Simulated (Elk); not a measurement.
Several settings converged on W (Im-3m, 1 atom in the cell)

```xyz
1
Lattice="-1.5721 1.5721 1.5721 1.5721 -1.5721 1.5721 1.5721 1.5721 -1.5721" Properties=species:S:1:pos:R:3 pbc="T T T"
W      0.0000     0.0000     0.0000
```

Base method: Elk with PBE, all-electron FP-LAPW, Elk's shipped species files, APW+lo basis with extra local orbitals.

Base settings: xctype = 20; rgkmax = 8; swidth = 0.00367493 Ha; ngridk = 5 5 5; gmaxvr = 16 1/bohr; nxlo = 2; lorbcnd = true; rmtscf = 0.86; lmaxi = 3; maxscl = 100.

**The setting gmaxvr**

The mesh stays at the base's, so the ladder's end is converged at best in this setting alone.

Only quantities that move along the ladder and can be compared are tabulated.

| gmaxvr | free energy less the last step's (meV/atom) |
|---|---|
| 8 1/bohr | -13.28 |
| 10 1/bohr | -11.30 |
| 12 1/bohr | -9.25 |
| 14 1/bohr | -7.53 |
| 16 1/bohr | -4.54 |
| 20 1/bohr | -2.11 |
| 24 1/bohr | 0.00 |

State of the free energy at the end of the ladder: still drifting one way, by 4.5 meV/atom over the last two steps, so the last step is no safe reference.

**The setting lmaxo**

The mesh stays at the base's, so the ladder's end is converged at best in this setting alone.

Only quantities that move along the ladder and can be compared are tabulated.

These are the values that this program gave, and no reference: the integrated charge misses the electron count noticeably.

| lmaxo | free energy less the last step's (meV/atom) |
|---|---|
| 3 | 48.32 |
| 4 | -3.26 |
| 5 | -0.02 |
| 7 | -1.24 |
| 8 | 0.00 |

Coarsest lmaxo that holds the free energy within 5 meV/atom of the last step, with all finer ones: 4; the step before is off by 48 meV/atom.

On the base run: the starting cell has typed, rounded lattice constants, without a prior relaxation at this level. Its lattice was rescaled by up to half a per cent. Spin polarisation is off. Values depend on the basis (sphere radii, cutoffs, local orbitals), which need not be converged. Without a gap this mesh is coarse (it stands for a supercell whose shortest vector is 14 Å).
